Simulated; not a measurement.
Cs3Sb (Fm-3m, No. 225; cell taken from a computed entry) was calculated with r²SCAN+SOC (PAW).

Settings: plane-wave cutoff 560 eV, 8×8×8 k mesh, Fermi–Dirac smearing 0.01 eV, PAW data made under PBE.

Cell (relaxed with PBEsol):

```
CELL_PARAMETERS angstrom
      0.00000     4.51513     4.51513
      4.51513     0.00000     4.51513
      4.51513     4.51513     0.00000
ATOMIC_POSITIONS crystal
  Cs 0.75000 0.75000 0.75000
  Cs 0.25000 0.25000 0.25000
  Cs 0.50000 0.50000 0.50000
  Sb 0.00000 0.00000 0.00000
```

### Question
Estimate the band gap, smallest direct gap on the k points sampled and direct gap at Γ that the calculation returns.

### Answer

band gap: 1.23 eV (indirect)
smallest direct gap on the k points sampled: 1.41 eV
direct gap at Γ: 1.65 eV

Note: cell and atoms aren't relaxed at this level (pressure 0.8 GPa); this cell isn't known to be the ambient phase, and symmetry holds it in the calculation.

Computed values are for the static lattice.

It cost around 6 core-minutes (rough) of CPU time.

The program is a code for electronic structure.
